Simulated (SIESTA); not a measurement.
# Short convergence ladders for a (001) slab of PbTe (cut from a parent of space group no. 225; 8 atoms in the cell)

```
PbTe
1.0
    4.55421     0.00000     0.00000
   -4.55421     4.55421     0.00000
    0.00000     0.00000    23.66092
Pb Te
4 4
Cartesian
  0.00000   0.00000  10.22031
 -2.27710   2.27710   7.00001
  0.00000   0.00000  16.66091
 -2.27710   2.27710  13.44061
 -2.27710   2.27710  10.22031
  0.00000   0.00000   7.00001
 -2.27710   2.27710  16.66091
  0.00000   0.00000  13.44061
```

Base method: GGA PBE, numerical atomic orbitals DZP, PseudoDojo PBE standard norm-conserving potentials (rewritten from UPF to PSML) (SIESTA).

Base settings: XC.functional = GGA; XC.authors = PBE; potentials = PseudoDojo PBE standard; PAO.BasisSize = DZP; PAO.EnergyShift = 0.01 Ry; MeshCutoff = 350 Ry; kgrid.MonkhorstPack = 4 4 1; OccupationFunction = FD; ElectronicTemperature = 0.05 eV; MaxSCFIterations = 150.

**The vacuum**

The mesh stays at the base's, so the ladder's end is converged at best in this setting alone.

Only quantities that move along the ladder and can be compared are tabulated; forces are left out, as grid noise moves with the cell.

```csv
vacuum between outermost atoms (Å),free energy less the last step's (meV/atom),gap on the mesh (eV)
3.0,38.40,0.751
5.0,-15.81,1.127
7.0,0.14,1.246
10.0,0.19,1.246
14.0,0.11,1.246
20.0,0.26,1.246
30.0,0.00,1.246
```

At 3.0 Å the facing layers are almost as close as layers inside the slab, so the cell is nearly bulk PbTe, and the mesh's single k-point along the normal is too coarse for it. That row's positive energy is therefore no sign that the faces repel or that bulk is less stable than separate slabs.

Smallest vacuum between outermost atoms (Å) that holds the free energy within 1 meV/atom of the last step, with all finer ones: 7.0; the step before is off by 16 meV/atom.

Smallest vacuum between outermost atoms (Å) that holds the gap on the mesh within 0.05 eV of the last step, with all finer ones: 7.0; the step before is off by 0.12 eV.

**The cutoff of the real-space grid**

The mesh stays at the base's, so the ladder's end is converged at best in this setting alone.

Only quantities that move along the ladder and can be compared are tabulated.

| MeshCutoff | free energy less the last step's (meV/atom) |
|---|---|
| 175 Ry (199 Ry used) | -17.66 |
| 210 Ry (239 Ry used) | -9.86 |
| 245 Ry (326 Ry used) | -4.80 |
| 298 Ry (312 Ry used) | -7.05 |
| 350 Ry (359 Ry used) | -3.24 |
| 420 Ry (479 Ry used) | -1.13 |
| 700 Ry (795 Ry used) | 0.00 |

Coarsest MeshCutoff that holds the free energy within 2 meV/atom: not settled: the last two steps still differ by 1.1 meV/atom, over half the tolerance, so the ladder does not show it.

On the base run: the starting cell has typed, rounded lattice constants, without a prior relaxation at this level. The slab is cut from that crystal, and its faces are unrelaxed. Its lattice was rescaled by up to half a per cent. Spin-orbit coupling is off. Spin polarisation is off, though cut faces can carry moments; a gap of a slab can lie between surface states. Values carry the incompleteness of an atom-centred basis. Another mesh or the band path of this cell gives a smaller gap, so this value is not converged in the mesh.

Left out of this page: 1 run of the series outside the window shown, repeating another row's setting, or not comparable.
